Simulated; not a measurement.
# Ag: alloy series

Take Ag in the fcc (Cu type) structure (space group Fm-3m, No. 225; a = 4.105 Å) as the base.

The other end (x = 1) is Cu in the fcc (Cu type) structure (space group Fm-3m, No. 225): 11.44 Å³/atom, gap zero.

Cu replaces a fraction x of Ag; each row is one arrangement (x, atoms in the cell, starting space group or random), fully relaxed.

All numbers come from an electronic-structure code, r2SCAN, PAW, cutoff 500 eV, no SOC.

Candidates:
(a) x(Cu) = 0.333, 3 atoms, I4/mmm
(b) x(Cu) = 0.75, 4 atoms, Cmmm
(c) x(Cu) = 0.5, 4 atoms, C2/m

Before the change:

| Property | Result |
|---|---|
| Volume per atom | 17.30 Å³ |

Q: Order them by volume per atom, lowest first.

A: (b) x(Cu) = 0.75, 4 atoms, Cmmm (13.01 Å³), (c) x(Cu) = 0.5, 4 atoms, C2/m (14.40 Å³), (a) x(Cu) = 0.333, 3 atoms, I4/mmm (15.36 Å³)

These are small ordered cells, not random alloys; other orderings at the same x differ. Stability against distortions was not tested. The final runs are not spin-polarised.
